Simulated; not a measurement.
A 16-atom cell of (Mg,Cd)Te started in the zinc blende structure, site fractions Mg 0.500, Cd 0.500, short-range order -0.17 among the nearest mixed sites of the first mixed sublattice (0 is random, a negative value favours unlike neighbours), space group Ima2 at the end, an ordered arrangement that its symmetry holds. The mixed sublattice has 8 sites.

The mixing enthalpy is taken against the end members in the zinc blende type (which need not be the stable form of MgTe), relaxed in the same cell and mesh.

All values below come from PBE (plane waves to 420 eV, PAW). Spin–orbit coupling is left out; with elements this heavy it can move edges by tenths of an eV. Its k-point mesh 4×4×4, Fermi–Dirac width 0.01 eV.

```csv
cell,energy at zero smearing (eV),PBE gap (eV)
MgTe,-71244.188,2.327
CdTe,-121882.709,0.583
CdMgTe2,-96563.408,1.314
```

**Question.** Work out the mixing enthalpy per mixed site and the interaction parameter Ω of a regular solution, and the gap bowing b.

**Answer.** With x = 4/8 of the second end member, ΔH = [-96563.408 − 4/8 × (-71244.188) − 4/8 × (-121882.709)] / 8 = 5.1 meV against the separate end members. Ω = ΔH / x(1 − x) = 20 meV. b = [4/8 × 2.327 + 4/8 × 0.583 − 1.314] / x(1 − x) = 0.56 eV, from this one cell.
